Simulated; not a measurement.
We look at the formation energy of InSb (distorted rock salt, R-3m) from the elements. Reaction: Sb (R-3m) + In (I4/mmm) → InSb (distorted rock salt). A negative value means that the right-hand side lies lower. The value is per atom of the solid.

InSb (distorted rock salt, R-3m), 6 atoms in the cell; this is a structure built by hand that this text hasn't matched to a measured one, k-point mesh 12×12×4 on the run's own vectors.
```
InSb
1.0
    4.31388     0.00000     0.00000
   -2.15694     3.73593     0.00000
    0.00000     0.00000    10.33456
In Sb
3 3
Direct
  0.66665   0.00000   0.66667
  0.00000   0.66665   0.33333
  0.33335   0.33335   0.00000
  0.66668   0.00000   0.16667
  0.00000   0.66668   0.83333
  0.33332   0.33332   0.50000
```

Sb (R-3m), 2 atoms in the cell, k-point mesh 10×10×10 on the run's own vectors. Conventional cell: a = b = 4.3241 Å, c = 11.0498 Å, α = β = 90.00°, γ = 120.00°.

In (I4/mmm), 1 atom in the cell, k-point mesh 24×24×24 on the run's own vectors. Conventional cell: a = b = 3.3743 Å, c = 4.5822 Å, α = β = γ = 90.00°.

All numbers come from an electronic-structure code, plane waves with PAW, the program's default PAW set, cutoff 420 eV, 500 eV for r2SCAN. The structures are at rest with PBE+D3(BJ); other levels are single points on them. Neutral cells; Fermi-Dirac smearing of at most 0.10 eV in the solids, energies taken to zero width. The lattices are those relaxed with PBE+D3(BJ), so at other levels the solids can be strained, which adds to the spread. A dispersion term (D3(BJ), or D4 for r2SCAN) was computed beside these levels and is taken off wherever the name lacks it. Static lattices, no vibrational contributions. Cells are local rest points, mostly with their start's symmetry. The runs are scalar-relativistic, without spin-orbit coupling.

Problem. What is the computed value (PBE+D3(BJ))?

Solution. 0.01 eV/atom, for Sb (R-3m) + In (I4/mmm) → InSb (distorted rock salt).

Problem. How does the value move with the functional?

Solution. 
```json
[
 {"Level": "PBE", "value (eV/atom)": "0.02", "less PBE+D3(BJ)": "0.01"},
 {"Level": "r2SCAN", "value (eV/atom)": "-0.06", "less PBE+D3(BJ)": "-0.07"}
]
```

The levels shown span 0.08 eV/atom, from r2SCAN (-0.06) to PBE (0.02).
